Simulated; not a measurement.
Start of a relaxation of (InSb)7/(CdTe)7 zinc blende (110) superlattice on InSb -3.0% (the substrate's cell is 0.3 % off cubic on its mesh, so the two in-plane strains differ):

```yaml
crystal:
  lattice:
    - [4.55558, 0.00000, 0.00000]
    - [0.00000, 6.42601, 0.00000]
    - [0.00000, 0.00000, 33.52352]
  atoms:
    - { symbol: In, position: [0.00000, 0.00000, 0.00000] }
    - { symbol: Sb, position: [0.50000, 0.25000, 0.00000] }
    - { symbol: In, position: [0.50000, 0.50000, 0.07152] }
    - { symbol: Sb, position: [0.00000, 0.75000, 0.07152] }
    - { symbol: In, position: [0.00000, 0.00000, 0.14304] }
    - { symbol: Sb, position: [0.50000, 0.25000, 0.14304] }
    - { symbol: In, position: [0.50000, 0.50000, 0.21456] }
    - { symbol: Sb, position: [0.00000, 0.75000, 0.21456] }
    - { symbol: In, position: [0.00000, 0.00000, 0.28607] }
    - { symbol: Sb, position: [0.50000, 0.25000, 0.28607] }
    - { symbol: In, position: [0.50000, 0.50000, 0.35759] }
    - { symbol: Sb, position: [0.00000, 0.75000, 0.35759] }
    - { symbol: In, position: [0.00000, 0.00000, 0.42911] }
    - { symbol: Sb, position: [0.50000, 0.25000, 0.42911] }
    - { symbol: Cd, position: [0.50000, 0.50000, 0.50054] }
    - { symbol: Te, position: [0.00000, 0.75000, 0.50054] }
    - { symbol: Cd, position: [0.00000, 0.00000, 0.57188] }
    - { symbol: Te, position: [0.50000, 0.25000, 0.57188] }
    - { symbol: Cd, position: [0.50000, 0.50000, 0.64322] }
    - { symbol: Te, position: [0.00000, 0.75000, 0.64322] }
    - { symbol: Cd, position: [0.00000, 0.00000, 0.71456] }
    - { symbol: Te, position: [0.50000, 0.25000, 0.71456] }
    - { symbol: Cd, position: [0.50000, 0.50000, 0.78589] }
    - { symbol: Te, position: [0.00000, 0.75000, 0.78589] }
    - { symbol: Cd, position: [0.00000, 0.00000, 0.85723] }
    - { symbol: Te, position: [0.50000, 0.25000, 0.85723] }
    - { symbol: Cd, position: [0.50000, 0.50000, 0.92857] }
    - { symbol: Te, position: [0.00000, 0.75000, 0.92857] }
```

All values below come from PBE (plane waves to 420 eV, PAW). Scalar-relativistic, without spin–orbit coupling. Its k-point mesh 7×5×1, Fermi–Dirac width 0.01 eV.

Held fixed: cell quantities a, b, angles; free forces relaxed under 0.02 eV/Å.

Question: What does it relax into, and how much energy is released?

Answer: The energy falls by 0.220 eV, and the end has space group Pmm2, which the start had and the run cannot lower.

```yaml
crystal:
  lattice:
    - [4.55558, 0.00000, 0.00000]
    - [0.00000, 6.42601, 0.00000]
    - [0.00000, 0.00000, 33.64543]
  atoms:
    - { symbol: In, position: [0.00000, 0.99406, 0.00283] }
    - { symbol: Sb, position: [0.50000, 0.24977, 0.99923] }
    - { symbol: In, position: [0.50000, 0.47798, 0.07149] }
    - { symbol: Sb, position: [0.00000, 0.73824, 0.07204] }
    - { symbol: In, position: [0.00000, 0.98088, 0.14313] }
    - { symbol: Sb, position: [0.50000, 0.24105, 0.14322] }
    - { symbol: In, position: [0.50000, 0.48078, 0.21456] }
    - { symbol: Sb, position: [0.00000, 0.74080, 0.21456] }
    - { symbol: In, position: [0.00000, 0.98088, 0.28598] }
    - { symbol: Sb, position: [0.50000, 0.24105, 0.28590] }
    - { symbol: In, position: [0.50000, 0.47798, 0.35762] }
    - { symbol: Sb, position: [0.00000, 0.73824, 0.35707] }
    - { symbol: In, position: [0.00000, 0.99406, 0.42628] }
    - { symbol: Sb, position: [0.50000, 0.24977, 0.42988] }
    - { symbol: Cd, position: [0.50000, 0.49755, 0.49866] }
    - { symbol: Te, position: [0.00000, 0.76371, 0.50051] }
    - { symbol: Cd, position: [0.00000, 0.01036, 0.57175] }
    - { symbol: Te, position: [0.50000, 0.27041, 0.57178] }
    - { symbol: Cd, position: [0.50000, 0.50803, 0.64332] }
    - { symbol: Te, position: [0.00000, 0.76912, 0.64296] }
    - { symbol: Cd, position: [0.00000, 0.00752, 0.71456] }
    - { symbol: Te, position: [0.50000, 0.26859, 0.71456] }
    - { symbol: Cd, position: [0.50000, 0.50803, 0.78579] }
    - { symbol: Te, position: [0.00000, 0.76912, 0.78615] }
    - { symbol: Cd, position: [0.00000, 0.01036, 0.85736] }
    - { symbol: Te, position: [0.50000, 0.27041, 0.85733] }
    - { symbol: Cd, position: [0.50000, 0.49755, 0.93045] }
    - { symbol: Te, position: [0.00000, 0.76371, 0.92860] }
```
